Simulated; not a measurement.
An H-capped Si nanowire along [100], 9 atoms a period besides the caps, stretched and compressed along its axis from its relaxed period of 5.485 Å, atoms relaxed at each length.

All values below come from PBE (plane waves to 420 eV, PAW). Mesh 1×1×6. No spin polarisation. Isolated but for its images some 11 Å away. An idealised model, cut from the bulk lattice. Symmetry and one short period hold its shape; lower forms weren't sought. Buckling under compression is shut out by symmetry and the short period. Energies are free energies at a Fermi–Dirac width of 0.02 eV, from the unstrained cell.

```json
[
 {"strain (%)": "-3.0", "energy (meV a period)": "+19", "axial force (nN)": "-0.34", "PBE gap (eV)": "3.91"},
 {"strain (%)": "-1.5", "energy (meV a period)": "?", "axial force (nN)": "?", "PBE gap (eV)": "?"},
 {"strain (%)": "0.0", "energy (meV a period)": "0", "axial force (nN)": "0.00", "PBE gap (eV)": "3.94"},
 {"strain (%)": "+1.5", "energy (meV a period)": "?", "axial force (nN)": "?", "PBE gap (eV)": "?"},
 {"strain (%)": "+3.0", "energy (meV a period)": "+14", "axial force (nN)": "+0.31", "PBE gap (eV)": "3.97"},
 {"strain (%)": "+6.0", "energy (meV a period)": "+64", "axial force (nN)": "+0.67", "PBE gap (eV)": "4.00"}
]
```

### Question
Some entries are withheld; supply them.

### Answer

- -1.5, energy (meV a period): +5
- -1.5, axial force (nN): -0.17
- -1.5, PBE gap (eV): 3.93
- +1.5, energy (meV a period): +3
- +1.5, axial force (nN): +0.14
- +1.5, PBE gap (eV): 3.96
